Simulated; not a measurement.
Consider the energy of the reaction as written. Reaction: 3 Se (P3₁21) + 2 In (I4/mmm) → cell A. Negative: the products are lower in energy.

Cell A: a stack of composition In2Se3 on the in-plane vectors of InSe (P6₃/mmc) (0001), but not a cut of that crystal, 5 atoms, hexagonal cell of 4.03 Å (14.1 Å²), symmetry P3m1, 6.8 Å thick under 15 Å of vacuum, so it may be strained; planes from bottom to top: Se | In | Se | In | Se, its two faces unlike (dipole correction applied); a model cell; spin state with PBE: run without spin, k-point mesh 8×8×1.
```yaml
crystal:
  lattice:
    - [4.03173, 0.00000, 0.00000]
    - [-2.01587, 3.49158, 0.00000]
    - [0.00000, 0.00000, 22.07667]
  atoms:
    - { symbol: Se, position: [0.33333, 0.66667, 0.34838] }
    - { symbol: In, position: [0.66667, 0.33333, 0.40907] }
    - { symbol: Se, position: [0.00000, 0.00000, 0.48511] }
    - { symbol: In, position: [0.00000, 0.00000, 0.59948] }
    - { symbol: Se, position: [0.33333, 0.66667, 0.65708] }
```

Reference: Se (P3₁21), 3 atoms in the cell, k-point mesh 12×12×8 on the run's own vectors. Conventional cell: a = 4.066 Å, b = 4.066 Å, c = 5.131 Å, α = 90.00°, β = 90.00°, γ = 120.00°.

Reference: In (I4/mmm), 1 atom in the cell, k-point mesh 24×24×24 on the run's own vectors. Conventional cell: a = b = 3.374 Å, c = 4.582 Å, α = β = γ = 90.00°.

Computed with an electronic-structure code (plane waves, PAW), the program's default PAW set, cutoff 420 eV, 500 eV for r2SCAN. The structures are at rest with PBE+D3(BJ), within the held lattices; other levels are single points on them. HSE06 runs on coarser k-point meshes, mended by the PBE difference between the two meshes. Some cells are metallic or hold partly filled levels, where a hybrid on a coarse mesh is less sure. Neutral cells; Fermi-Dirac smearing of at most 0.10 eV in the solids, energies taken to zero width. The lattices are those relaxed with PBE+D3(BJ) or held as stated, so at other levels the solids can be strained, which adds to the spread. A dispersion term (D3(BJ), or D4 for r2SCAN) was computed beside these levels and is taken off wherever the name lacks it. Static lattices, no vibrational contributions. The structures are the rest points that the relaxations reached, not proven lowest. Spin-orbit coupling is left out. Values are for these cell sizes. Cell A has symmetry P3m1 and got no random move, so less symmetric positions, which may lie lower, weren't tried.

Question: Give the value at the level r2SCAN+D4.

Answer: -3.25 eV, for 3 Se (P3₁21) + 2 In (I4/mmm) → cell A.

Question: List the value at the remaining levels and say how far they part.

Answer: 
| Level | value (eV) | less r2SCAN+D4 |
|---|---|---|
| PBE | -2.62 | 0.63 |
| PBE+D3(BJ) | -2.15 | 1.10 |
| r2SCAN | -3.46 | -0.21 |
| HSE06 | -3.34 | -0.09 |

The levels span 1.31 eV, from r2SCAN (-3.46) to PBE+D3(BJ) (-2.15).

The program is a code for electronic structure.
